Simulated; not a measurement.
Functionals compared on Cl on the 1x1 (101) (indexed on the two-atom tetragonal cell) surface of TiAl (cut with top plane Al + Ti), one in a 2x1 cell, started at the site 'hollow Al-Ti-Ti over Al at depth 2.4 Å', in the program (plane waves, PAW). The structure was relaxed with PBE; the other rows are single points on it, each with its references at the same level. Cutoff 420 eV (500 eV for r2SCAN).

Slab: 17 atoms, 7.1 Å thick at the start under the adsorbate (thin: gaps and levels are the slab's own); k 5x6x1, smearing 0.1 eV, dipole-corrected; 8 atoms held, the rest relaxed; start symmetry kept, larger cells not searched; no spin, no spin-orbit, no U, no dispersion correction. Cl left the start site in the relaxation, moving 1.6 Å sideways to another hollow, where it is bonded to Al + 2 Ti; all rows are for this end site. In PBE it is, or lies within 0.03 eV of, the lowest of the starts that converged. These notes are the PBE run's. Adsorption energies are against ½ Cl2(g). A negative adsorption energy means that the adsorbate is more stable on the surface than in its reference.

```json
[
 {"functional": "PBE", "adsorption energy (eV)": "-3.01", "work function of the top face (eV)": "4.42", "change of the work function (eV)": "0.12", "rough cost of the single point": "–"},
 {"functional": "RPBE", "adsorption energy (eV)": "-2.79", "work function of the top face (eV)": "4.31", "change of the work function (eV)": "0.12", "rough cost of the single point": "roughly 70 core-seconds"},
 {"functional": "r2SCAN", "adsorption energy (eV)": "-3.34", "work function of the top face (eV)": "4.45", "change of the work function (eV)": "0.07", "rough cost of the single point": "about 2.5 core-minutes (a rough figure)"}
]
```

The program is an electronic-structure code.
